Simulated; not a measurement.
**Zinc-blende GaN under load (space group R3m): band-edge transport data**

Data:

```
CELL_PARAMETERS angstrom
     -0.02036     2.24990     2.24990
      2.24990    -0.02036     2.24990
      2.24990     2.24990    -0.02036
ATOMIC_POSITIONS crystal
  Ga 0.99934 0.99934 0.99934
  N  0.25066 0.25066 0.25066
```

These are r2SCAN with spin-orbit coupling, rigid bands (plane waves, PAW) values and carry that method's errors. Condition of this run: biaxial stress in (111) of -4 GPa (compression positive) (the target of the relaxation). How the cell was made: cell and atoms relaxed with PBEsol, then loaded as said.

| Quantity | Value |
|---|---|
| band gap | 2.01 eV |
| electron conductivity mass (300 K, dilute) | 0.176 mₑ |
| hole conductivity mass (300 K, dilute; from the conductivity averaged over directions) | 0.78 mₑ |
| effective density of states N_c (300 K) | 1.8e18 cm⁻³ |
| effective density of states N_v (300 K) | 3.8e19 cm⁻³ |
| density-of-states mass, electrons | 0.172 mₑ |
| density-of-states mass, holes | 1.31 mₑ |
| Seebeck coefficient, n-type 1e19 cm⁻³, 300 K | -103 μV/K |
| best n-type power factor at 300 K for τ = 10 fs (along the Cartesian x axis; densities from 1e16 to 1e21 cm⁻³ tried, whether or not they can be reached) | 1.60 μW/(cm·K²) at 1e19 cm⁻³ |
| Seebeck coefficient, p-type 1e19 cm⁻³, 300 K | 382 μV/K |

Rigid bands; masses and Seebeck coefficients take one relaxation time τ for all states and one kind of carrier; polarons and phonon drag are left out. Geometry: cell and atoms relaxed with PBEsol.

This is zinc-blende GaN, which the load distorts to R3m. The form stable at room temperature and pressure is wurtzite (space group No. 186).
